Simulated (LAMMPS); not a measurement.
One boundary with several potentials: a symmetric tilt boundary about [001] in Mo (bcc), boundary plane (410) of one grain on (4-10) of the other, Σ17.

Potentials compared:
- MEAM MoCoNiVFeAlCr_2nn.meam: classical force field (static), pair style meam, file MoCoNiVFeAlCr_2nn.meam (LAMMPS); Wang, J., Kwon, H., Kim, H.S. et al. A neural network model for high entropy alloy design. npj Comput Mater 9, 60 (2023).
- SNAP Mo_Chen_PRM2017.snap: machine-learned potential (static), pair style snap, file Mo_Chen_PRM2017.snap (LAMMPS)
- SNAP Mo_Zuo_JPCA2020.quadratic.snap: machine-learned potential (static), pair style snap, file Mo_Zuo_JPCA2020.quadratic.snap (LAMMPS); Y. Zuo, C. Chen, X, Li, Z. Deng, Y. Chen, J. Behler, G. Csányi, A. V. Shapeev, A. P. Thompson, M. A. Wood, S. P. Ong, "Performance and Cost Assessment of Machine Learning Interatomic Potentials" J. Phys. Chem. A 124, 4, 731-745 (2020)

```json
[
 {"potential": "MEAM MoCoNiVFeAlCr_2nn.meam", "energy": "1.65 J/m²", "excess volume": "0.25 Å", "lattice constant": "3.147 Å"},
 {"potential": "SNAP Mo_Chen_PRM2017.snap", "energy": "1.98 J/m²", "excess volume": "0.44 Å", "lattice constant": "3.160 Å"},
 {"potential": "SNAP Mo_Zuo_JPCA2020.quadratic.snap", "energy": "2.21 J/m²", "excess volume": "0.26 Å", "lattice constant": "3.170 Å"}
]
```
